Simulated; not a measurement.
# Fault energy of cubic AlP on sliding a {111} glide plane along <112>

Cell of 6 layers at fixed height, atoms free along the normal alone. Materials are held in the type named, stable or not.

These are PBE (plane waves to 420 eV, PAW) values and carry that method's errors. Spin–orbit coupling is left out; PBE gaps are too small against experiment.

```tsv
slide (a/6<112>)	γ (mJ/m²)
0.2	653
0.4	1306
0.5	1391
0.6	1308
0.8	663
1.25	[?]
```

What belongs in the gaps?


- 1.25, γ (mJ/m²): 1864
